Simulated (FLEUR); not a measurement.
A self-consistent single point of ScV2Ga4 (I4/mmm, 7 atoms in the cell) with FLEUR.

Level of theory: FLEUR with LDA (Vosko-Wilk-Nusair), all-electron FLAPW (FLEUR), scalar-relativistic valence with spin-orbit coupling in second variation.

```yaml
crystal:
  lattice:
    - [-3.22716, 3.22716, 2.57442]
    - [3.22716, -3.22716, 2.57442]
    - [3.22716, 3.22716, -2.57442]
  atoms:
    - { symbol: Sc, position: [0.00000, 0.00000, 0.00000] }
    - { symbol: V, position: [0.75000, 0.25000, 0.50000] }
    - { symbol: V, position: [0.25000, 0.75000, 0.50000] }
    - { symbol: Ga, position: [0.30087, 0.30087, 0.60174] }
    - { symbol: Ga, position: [0.69913, 0.69913, 0.39826] }
    - { symbol: Ga, position: [0.30087, 0.69913, 0.00000] }
    - { symbol: Ga, position: [0.69913, 0.30087, 0.00000] }
```

Reference input (self-consistent single point, DFT, LDA (Vosko-Wilk-Nusair), all-electron FLAPW (FLEUR), scalar-relativistic valence): Kmax = 3.9 1/bohr; GmaxXC = 11.7 1/bohr; xcFunctional = vwn; jspins = 1; l_soc = F; mode = gauss; fermiSmearingEnergy = 0.00183747 Htr; mesh (inpgen div1-3) = 5 5 5; inpgen gamma flag = false; Gmax = 11.7 1/bohr; numbands = 0; maxIterBroyd = 15. This run's input differs from it in these lines:

```diff
@@ -21,2 +21,3 @@
 &kpt div1=5 div2=5 div3=5 /
+&soc 0.0 0.0 /
 &end /
@@ -34,5 +35,5 @@
       <magnetism jspins="1"/>
-      <soc l_soc="F" theta="0.0" phi="0.0" spav="F"/>
+      <soc l_soc="T" theta="0.0" phi="0.0" spav="F"/>
       <expertModes spex="0" secvar="F"/>
-      <geometryOptimization l_f="T" forcealpha="1.0" forcemix="BFGS" epsdisp="0.00001" epsforce="0.00001"/>
+      <geometryOptimization l_f="F" forcealpha="1.0" forcemix="BFGS" epsdisp="0.00001" epsforce="0.00001"/>
       <ldaU l_linMix="F" mixParam="0.05" spinf="1.0"/>
```

Log, with long lists cut:

```
 Iteration:     1   Distance:      12.27498285 me/bohr^3
 Iteration:     2   Distance:       8.64154485 me/bohr^3
 Iteration:     3   Distance:       7.26930734 me/bohr^3
 Iteration:     4   Distance:       4.91421202 me/bohr^3
 Iteration:     5   Distance:       3.43244319 me/bohr^3
   [... 15 lines left out ...]
 Iteration:    21   Distance:       0.00012925 me/bohr^3
 Iteration:    22   Distance:       0.00002874 me/bohr^3
 Iteration:    23   Distance:       0.00001855 me/bohr^3
 Iteration:    24   Distance:       0.00000762 me/bohr^3
 Run finished successfully
 Stop message:
   all done

[file out, last iteration]
             iter=     24
[...]
          total density-effective poten   -1.6585657765E+04
          total charge density-energy d   -4.1601497860E+02
 Updated energy parameters for spin:           1
[...]
 fermi energy and band-weighting factors:
   [... 31 lines left out ...]

[...]
FERMIE:
          first approx. to ef    (T=0)  :   0.327652 htr   (energy of the highest occ. eigenvalue)
          number of occ. states  (T=0)  :       1869
          first approx. to seigv (T=0)  : -61.699484 htr
          sum of weights of occ. states :  89.008000
          sum of semicore charge        :   0.000000 e
          fermi energy=   0.32729 har   work function=  -8.90604 ev
          number of valence electrons= 178.00000
   [... lines left out ...]
     k-point=    2
   [... 14 lines left out ...]
     k-point=    3
   [... 14 lines left out ...]
     k-point=    4
   [... 14 lines left out ...]
     k-point=    5
   [... 14 lines left out ...]
     k-point=    6
   [... 14 lines left out ...]
     k-point=    7
   [... 14 lines left out ...]
     k-point=    8
   [... 14 lines left out ...]
     k-point=    9
   [... 14 lines left out ...]
     k-point=   10
   [... 12 lines left out ...]
```

The run converged in 24 iterations. 

The starting cell comes from a database of computed structures (which also holds hypothetical and non-ambient phases and stackings), without a prior relaxation at this level. Values depend on the basis (sphere radii, cutoffs, local orbitals), which need not be converged.

Cost on one core of a shared machine: roughly 5 min.
